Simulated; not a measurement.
Start of a relaxation of (AlP)1/(GaAs)9 wurtzite (11-20) superlattice on GaAs (AlP and GaAs held in this type, which need not be the stable form):

```xyz
40
Lattice="7.0127 0.0000 0.0000 0.0000 6.6741 0.0000 0.0000 0.0000 20.1125" Properties=species:S:1:pos:R:3 pbc="T T T"
Al     0.0000     0.0000     0.0000
P      0.0000     2.5095     0.0000
Al     4.6751     3.3371     0.0000
P      4.6751     5.8465     0.0000
Ga     3.5063     0.0000     1.9557
As     3.5063     2.5095     1.9557
Ga     1.1688     3.3371     1.9557
As     1.1688     5.8465     1.9557
Ga     0.0000     0.0000     3.9808
As     0.0000     2.5095     3.9808
Ga     4.6751     3.3371     3.9808
As     4.6751     5.8465     3.9808
Ga     3.5063     0.0000     6.0060
As     3.5063     2.5095     6.0060
Ga     1.1688     3.3371     6.0060
As     1.1688     5.8465     6.0060
Ga     0.0000     0.0000     8.0311
As     0.0000     2.5095     8.0311
Ga     4.6751     3.3371     8.0311
As     4.6751     5.8465     8.0311
Ga     3.5063     0.0000    10.0563
As     3.5063     2.5095    10.0563
Ga     1.1688     3.3371    10.0563
As     1.1688     5.8465    10.0563
Ga     0.0000     0.0000    12.0814
As     0.0000     2.5095    12.0814
Ga     4.6751     3.3371    12.0814
As     4.6751     5.8465    12.0814
Ga     3.5063     0.0000    14.1065
As     3.5063     2.5095    14.1065
Ga     1.1688     3.3371    14.1065
As     1.1688     5.8465    14.1065
Ga     0.0000     0.0000    16.1317
As     0.0000     2.5095    16.1317
Ga     4.6751     3.3371    16.1317
As     4.6751     5.8465    16.1317
Ga     3.5063     0.0000    18.1568
As     3.5063     2.5095    18.1568
Ga     1.1688     3.3371    18.1568
As     1.1688     5.8465    18.1568
```

The numbers are results of PBE (plane waves to 420 eV, PAW), not measurements. Spin–orbit coupling is left out. Its k-point mesh 5×5×2, Fermi–Dirac width 0.01 eV.

Held fixed: cell quantities a, b, angles; free forces relaxed under 0.02 eV/Å.

Q: What does it relax into, and how much energy is released?

A: The energy falls by 0.148 eV, and the end has space group Pmc2_1, which the start had and the run cannot lower.

```xyz
40
Lattice="7.0127 0.0000 0.0000 0.0000 6.6741 0.0000 0.0000 0.0000 20.1163" Properties=species:S:1:pos:R:3 pbc="T T T"
Al    -0.0706     0.0777     0.0000
P     -0.0375     2.5059     0.0000
Al     4.7457     3.4148     0.0000
P      4.7127     5.8430     0.0000
Ga     3.5309    -0.0068     1.9291
As     3.5052     2.5071     1.9509
Ga     1.1442     3.3303     1.9291
As     1.1699     5.8441     1.9509
Ga     0.0125    -0.0024     3.9884
As    -0.0052     2.4994     3.9751
Ga     4.6626     3.3347     3.9884
As     4.6803     5.8364     3.9751
Ga     3.5095     0.0028     6.0025
As     3.5033     2.4993     6.0149
Ga     1.1656     3.3398     6.0025
As     1.1718     5.8364     6.0149
Ga     0.0007     0.0038     8.0354
As    -0.0007     2.5005     8.0311
Ga     4.6744     3.3409     8.0354
As     4.6759     5.8376     8.0311
Ga     3.5073     0.0035    10.0582
As     3.5057     2.5004    10.0582
Ga     1.1678     3.3406    10.0582
As     1.1695     5.8374    10.0582
Ga     0.0007     0.0038    12.0809
As    -0.0007     2.5005    12.0852
Ga     4.6744     3.3409    12.0809
As     4.6759     5.8376    12.0852
Ga     3.5095     0.0028    14.1139
As     3.5033     2.4993    14.1015
Ga     1.1656     3.3398    14.1139
As     1.1718     5.8364    14.1015
Ga     0.0125    -0.0024    16.1280
As    -0.0052     2.4994    16.1413
Ga     4.6626     3.3347    16.1280
As     4.6803     5.8364    16.1413
Ga     3.5309    -0.0068    18.1873
As     3.5052     2.5071    18.1654
Ga     1.1442     3.3303    18.1873
As     1.1699     5.8441    18.1654
```
